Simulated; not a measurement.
# NaI, response to strain

Consider NaI in the rock salt structure (space group Fm-3m, No. 225).

```xyz
2
Lattice="0.0000 3.2640 3.2640 3.2640 0.0000 3.2640 3.2640 3.2640 0.0000" Properties=species:S:1:pos:R:3 pbc="T T T"
Na     0.0000     0.0000     0.0000
I      3.2640     3.2640     3.2640
```

Cartesian axes are those of the cell as printed.

Strains are applied to the cell and any free atomic positions relax; under biaxial strain the out-of-plane vector relaxes too.

Computed with PBE (plane waves to 420 eV, PAW, spin-orbit coupling left out).

Candidates:
(a) biaxial strain +1.50 %, plane normal [001], relaxed out of plane
(b) biaxial strain −2.50 %, plane normal [001], relaxed out of plane
(c) biaxial strain +0.50 %, plane normal [001], relaxed out of plane
(d) biaxial strain −0.50 %, plane normal [001], relaxed out of plane
(e) biaxial strain −2.00 %, plane normal [001], relaxed out of plane

Q: Order them by out-of-plane strain, highest first.

A: (b) biaxial strain −2.50 %, plane normal [001], relaxed out of plane (+1.45 %), (e) biaxial strain −2.00 %, plane normal [001], relaxed out of plane (+1.15 %), (d) biaxial strain −0.50 %, plane normal [001], relaxed out of plane (+0.26 %), (c) biaxial strain +0.50 %, plane normal [001], relaxed out of plane (-0.25 %), (a) biaxial strain +1.50 %, plane normal [001], relaxed out of plane (-0.75 %)

Whether these cells are dynamically stable was not tested.

The program is a code for electronic structure.
